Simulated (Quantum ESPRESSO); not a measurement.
Output of a Quantum ESPRESSO run (abridged):

```
     Message from routine setup:
     using ibrav=0 with symmetry is DISCOURAGED, use correct ibrav instead
     G-vector sticks info
     --------------------
     sticks:   dense  smooth     PW     G-vecs:    dense   smooth      PW
     Sum         885     721    243                13835     9955    1953

     bravais-lattice index     =            0
     lattice parameter (alat)  =       9.7301  a.u.
     unit-cell volume          =     290.1628 (a.u.)^3
     number of atoms/cell      =            2
     number of atomic types    =            2
     number of electrons       =        22.00
     number of Kohn-Sham states=           15
     kinetic-energy cutoff     =      40.0000  Ry
     charge density cutoff     =     200.0000  Ry
     scf convergence threshold =      1.0E-11
     mixing beta               =       0.3000
     number of iterations used =            8  plain     mixing
     Exchange-correlation= SLA  PZ   NOGX NOGC
                           (   1   1   0   0   0   0   0)

     crystal axes: (cart. coord. in units of alat)
               a(1) = (   0.312227   0.180264   0.932748 )
               a(2) = (  -0.312227   0.180264   0.932748 )
               a(3) = (   0.000000  -0.360529   0.932748 )

     reciprocal axes: (cart. coord. in units 2 pi/alat)
               b(1) = (  1.601399  0.924568  0.357367 )
               b(2) = ( -1.601399  0.924568  0.357367 )
               b(3) = (  0.000000 -1.849137  0.357367 )

     ./mg_lda_v1.4.uspp.F.UPF
     Pseudo is Ultrasoft, Zval = 10.0
     Using radial grid of  821 points,  7 beta functions with:
     Q(r) pseudized with  8 coefficients,  rinner =    1.200   1.200   1.200
                                                       1.200   1.200

     ./cd_lda_v1.uspp.F.UPF
     Pseudo is Ultrasoft + core correction, Zval = 12.0
     Using radial grid of  889 points,  6 beta functions with:
     Q(r) pseudized with  6 coefficients,  rinner =    1.000   1.000   1.000
                                                       1.000   1.000

     atomic species   valence    mass     pseudopotential
     Mg               10.00    24.30500     Mg( 1.00)
     Cd               12.00   112.41400     Cd( 1.00)

     12 Sym. Ops., with inversion, found

   Cartesian axes

     site n.     atom                  positions (alat units)
         1        Mg     tau(   1) = (   0.0000000   0.0000000   1.3991222  )
         2        Cd     tau(   2) = (   0.0000000   0.0000000   0.0000000  )

     number of k points=    65  Gaussian smearing, width (Ry)=  0.0073
                       cart. coord. in units 2pi/alat
        k(    1) = (   0.0000000   0.0000000   0.0000000), wk =   0.0039062
        k(    2) = (   0.0000000  -0.2311421   0.0446709), wk =   0.0234375
        k(    3) = (   0.0000000  -0.4622841   0.0893417), wk =   0.0234375
   [... 62 lines left out ...]

     Dense  grid:    13835 G-vectors     FFT dimensions: (  45,  45,  45)

     Smooth grid:     9955 G-vectors     FFT dimensions: (  40,  40,  40)

     Initial potential from superposition of free atoms

     starting charge      21.1998, renormalised to      22.0000

     negative rho (up, down):  1.975E-02 0.000E+00

     Self-consistent Calculation

     iteration #  1     ecut=    40.00 Ry     beta= 0.30
     Davidson diagonalization with overlap
     ethr =  1.00E-02,  avg # of iterations =  5.0

     negative rho (up, down):  1.929E-02 0.000E+00

     total energy              =    -239.60945108 Ry
     estimated scf accuracy    <       0.34580041 Ry

     iteration #  2     ecut=    40.00 Ry     beta= 0.30
     Davidson diagonalization with overlap
     ethr =  1.57E-03,  avg # of iterations =  1.1

     negative rho (up, down):  1.921E-02 0.000E+00

     total energy              =    -239.58141801 Ry
     estimated scf accuracy    <       0.07778776 Ry

     iteration #  3     ecut=    40.00 Ry     beta= 0.30
     Davidson diagonalization with overlap
     ethr =  3.54E-04,  avg # of iterations =  2.1

     negative rho (up, down):  1.943E-02 0.000E+00

     total energy              =    -239.59312533 Ry
     estimated scf accuracy    <       0.00475306 Ry

   [... 6 blocks of this kind left out ...]

     iteration # 10     ecut=    40.00 Ry     beta= 0.30
     Davidson diagonalization with overlap
     ethr =  5.54E-12,  avg # of iterations =  4.1

     negative rho (up, down):  1.958E-02 0.000E+00

     total energy              =    -239.59344682 Ry
     estimated scf accuracy    <          3.2E-10 Ry

     iteration # 11     ecut=    40.00 Ry     beta= 0.30
     Davidson diagonalization with overlap
     ethr =  1.45E-12,  avg # of iterations =  2.2

     negative rho (up, down):  1.958E-02 0.000E+00

     End of self-consistent calculation

          k = 0.0000 0.0000 0.0000 (  1225 PWs)   bands (ev):

   -66.9295 -34.3602 -34.3542 -34.3542  -0.6644  -0.3454  -0.3454  -0.0067
    -0.0067   0.3693   6.9622   8.2985  19.7593  19.7593  20.4732

          k = 0.0000-0.2311 0.0447 (  1237 PWs)   bands (ev):

   -66.9292 -34.3598 -34.3576 -34.3551  -0.5946  -0.3802  -0.2556  -0.0988
    -0.0226   0.7044   7.1319   8.7811  16.4205  18.4338  18.8806

   [... 63 blocks of this kind left out ...]

     the Fermi energy is     8.5066 ev

!    total energy              =    -239.59344682 Ry
     estimated scf accuracy    <          5.8E-12 Ry
     smearing contrib. (-TS)   =      -0.00027479 Ry
     internal energy E=F+TS    =    -239.59317203 Ry

     The total energy is F=E-TS. E is the sum of the following terms:
     one-electron contribution =    -121.01279469 Ry
     hartree contribution      =      70.16423192 Ry
     xc contribution           =     -55.36736785 Ry
     ewald contribution        =    -133.37724141 Ry

     convergence has been achieved in  11 iterations

     negative rho (up, down):  1.958E-02 0.000E+00

     Forces acting on atoms (cartesian axes, Ry/au):

     atom    1 type  1   force =     0.00000000    0.00000000    0.00000000
     atom    2 type  2   force =     0.00000000    0.00000000    0.00000000

     Total force =     0.000000     Total SCF correction =     0.000000

     negative rho (up, down):  1.958E-02 0.000E+00
          total   stress  (Ry/bohr**3)                   (kbar)     P=      -29.23
  -0.00017696  -0.00000000  -0.00000000          -26.03       -0.00       -0.00
   0.00000000  -0.00017696  -0.00000000            0.00      -26.03       -0.00
  -0.00000000  -0.00000000  -0.00024215           -0.00       -0.00      -35.62

   JOB DONE.
```

Question: Write an input that gives this output.

Answer: Other spellings and defaults could give the same log, and not every line can be read from it. The input that was run (DFT, LDA (PZ), plane waves, GBRV 1.5 ultrasoft (LDA) pseudopotentials):

```fortran
&control
   calculation = 'scf'
   prefix = 'scf'
   outdir = './tmp'
   pseudo_dir = './'
   tprnfor = .true.
   tstress = .true.
/
&system
   ibrav = 0
   nat = 2
   ntyp = 2
   ecutwfc = 40
   ecutrho = 200
   occupations = 'smearing'
   smearing = 'gauss'
   degauss = 0.0073499
/
&electrons
   conv_thr = 1.0e-11
   mixing_beta = 0.3
/
ATOMIC_SPECIES
Mg    24.3050  mg_lda_v1.4.uspp.F.UPF
Cd   112.4140  cd_lda_v1.uspp.F.UPF
ATOMIC_POSITIONS angstrom
Mg    0.00000000    0.00000000    7.20397350
Cd    0.00000000    0.00000000    0.00000000
K_POINTS automatic
8 8 8  0 0 0
CELL_PARAMETERS bohr
   3.03798551     1.75398175     9.07569128
  -3.03798551     1.75398175     9.07569128
   0.00000000    -3.50796351     9.07569128
```

The starting cell comes from a database of computed structures (which also holds hypothetical and non-ambient phases and stackings), without a prior relaxation at this level. Its lattice was rescaled by up to half a per cent.
